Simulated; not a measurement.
# Fluorite HgF2

Level of theory: PBEsol (PAW).

Settings: plane-wave cutoff 520 eV, 10×10×10 k mesh, Fermi–Dirac smearing 0.01 eV, scalar-relativistic PAW data made under PBE.

Cell: measured lattice: a = 5.5400 Å, b = 5.5400 Å, c = 5.5400 Å, α = 90.00°, β = 90.00°, γ = 90.00°.

```yaml
band_gap: 0.80 eV
```

Note: cell and atoms aren't relaxed at this level.

Spin–orbit coupling is not included.

It cost very roughly 6 core-seconds of CPU time.
